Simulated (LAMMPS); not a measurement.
MD of Ni (fcc) at zero pressure, 2048 atoms, as a liquid; each row is its own run.

Level of theory: classical MD, pair style adp, file Ni.adp, run in LAMMPS.

```
T (K)  volume (Å³/atom)
-----  ----------------
1210             11.714
1380             11.888
1560             12.076
1730             12.265
1900             12.449
2160             12.734
2420             12.986
2760             13.318
```

Problem. Fit a straight line, y = a + b x, to these rows (x is the first column, y the second) and predict the run at x = 2250.

Solution. Least squares gives a = 10.454 and b = 0.001045. At x = 2250 the fit predicts 12.805 Å³/atom. The run itself gave 12.812 ± 0.004 Å³/atom, so the fit is 0.055 % low.

Caution (rows 1210; 1380; 1560; 1730): this liquid lies under the melting point of about 1800 K that EAM-type Ni.adp gives, so it is undercooled.
